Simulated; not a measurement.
The step of the vacuum level across the slab (top less bottom) in a series of structures.

Cell A: a slab of Pt (fcc, Fm-3m) cut along (111), 21 atoms, hexagonal cell of 5.62 Å (27.3 Å²), symmetry P3m1 within 0.02 Å, 10.2 Å thick under 16 Å of vacuum, in-plane vectors held at the crystal's; planes from bottom to top: Pt4 × 5 | C; added, foreign or displaced atoms, above the top plane: C bound to 3 Pt at 1.91 Å; spin state with PBE: run without spin, k-point mesh 10×10×1.
```yaml
crystal:
  lattice:
    - [5.61726, 0.00000, 0.00000]
    - [2.80863, 4.86469, 0.00000]
    - [0.00000, 0.00000, 26.65462]
  atoms:
    - { symbol: Pt, position: [0.83270, 0.33270, 0.30009] }
    - { symbol: Pt, position: [0.33459, 0.33270, 0.30009] }
    - { symbol: Pt, position: [0.83270, 0.83459, 0.30009] }
    - { symbol: Pt, position: [0.33333, 0.83333, 0.29995] }
    - { symbol: Pt, position: [0.00016, 0.99992, 0.38695] }
    - { symbol: Pt, position: [0.49992, 0.99992, 0.38695] }
    - { symbol: Pt, position: [0.00000, 0.50000, 0.38600] }
    - { symbol: Pt, position: [0.49992, 0.50016, 0.38695] }
    - { symbol: Pt, position: [0.16716, 0.16568, 0.47206] }
    - { symbol: Pt, position: [0.66667, 0.16667, 0.47273] }
    - { symbol: Pt, position: [0.16716, 0.66716, 0.47206] }
    - { symbol: Pt, position: [0.66568, 0.66716, 0.47206] }
    - { symbol: Pt, position: [0.83292, 0.33292, 0.55755] }
    - { symbol: Pt, position: [0.33417, 0.33292, 0.55755] }
    - { symbol: Pt, position: [0.83292, 0.83417, 0.55755] }
    - { symbol: Pt, position: [0.33333, 0.83333, 0.56105] }
    - { symbol: Pt, position: [0.01273, 0.99363, 0.64964] }
    - { symbol: Pt, position: [0.49363, 0.99363, 0.64964] }
    - { symbol: Pt, position: [0.00000, 0.50000, 0.64195] }
    - { symbol: Pt, position: [0.49363, 0.51273, 0.64964] }
    - { symbol: C, position: [0.66667, 0.16667, 0.68343] }
```

Cell B: a slab of Pt (fcc, Fm-3m) cut along (111), 11 atoms, oblique cell of 5.62 × 2.81 Å (13.7 Å²), symmetry Pm within 0.02 Å, 10.4 Å thick under 16 Å of vacuum, in-plane vectors held at the crystal's; planes from bottom to top: Pt2 × 5 | C; added, foreign or displaced atoms, above the top plane: C bound to 3 Pt at 1.88–1.97 Å; spin state with PBE: run without spin, k-point mesh 10×19×1.
```
CELL_PARAMETERS angstrom
      5.61726     0.00000     0.00000
      1.40432     2.43235     0.00000
      0.00000     0.00000    26.65462
ATOMIC_POSITIONS crystal
  Pt 0.83834 0.66174 0.29977
  Pt 0.33914 0.66094 0.29996
  Pt 0.00642 0.99364 0.38629
  Pt 0.50616 0.99387 0.38661
  Pt 0.17349 0.32651 0.47239
  Pt 0.67101 0.32901 0.47185
  Pt 0.83137 0.66866 0.55677
  Pt 0.33254 0.66745 0.56047
  Pt 0.98611 0.01382 0.64640
  Pt 0.47263 0.02726 0.65265
  C  0.67612 0.32377 0.68875
```

Cell C: a slab of Pt (fcc, Fm-3m) cut along (111), 6 atoms, hexagonal cell of 2.81 Å (6.8 Å²), symmetry P3m1 within 0.02 Å, 10.4 Å thick under 16 Å of vacuum, in-plane vectors held at the crystal's; planes from bottom to top: Pt × 5 | C; added, foreign or displaced atoms, above the top plane: C bound to 3 Pt at 1.96 Å; spin state with PBE: run without spin, k-point mesh 19×19×1.
```
Pt5C
1.0
    2.80863     0.00000     0.00000
    1.40432     2.43235     0.00000
    0.00000     0.00000    26.65462
Pt C
5 1
Direct
  0.66667   0.66667   0.30019
  0.00000   0.00000   0.38670
  0.33333   0.33333   0.47233
  0.66667   0.66667   0.55899
  0.00000   0.00000   0.65076
  0.33333   0.33333   0.69193
```

Plane-wave PAW calculations with the program, its default PAW set, cutoff 420 eV, 500 eV for r2SCAN. The structures are at rest with PBE, within the held lattices; other levels are single points on them. Neutral cells; Fermi-Dirac smearing of at most 0.10 eV in the solids, energies taken to zero width. The lattices are those relaxed with PBE, so at other levels the solids can be strained, which adds to the spread. Larger cells are relaxed from a start prepared with the learned potential CHGNet till forces fall under 0.03 eV/Å, which some starts already meet. Cells are local rest points, mostly with their start's symmetry. The runs are scalar-relativistic, without spin-orbit coupling. No correction for cell size. A dispersion term ran beside these levels; it doesn't touch the electrons. The step measures the slab's dipole per area along the normal.

Task: What does PBE give for the step of the vacuum level across the slab (top less bottom) of each cell (eV)?

Result: 
```
cell   PBE
----  ----
A     0.00
B     0.05
C     0.31
```

With PBE the value is lowest for A and highest for C.

Task: And at the other levels?

Result: 
```csv
cell,r2SCAN
A,0.03
B,0.09
C,0.42
```

With r2SCAN the value is lowest for A and highest for C.
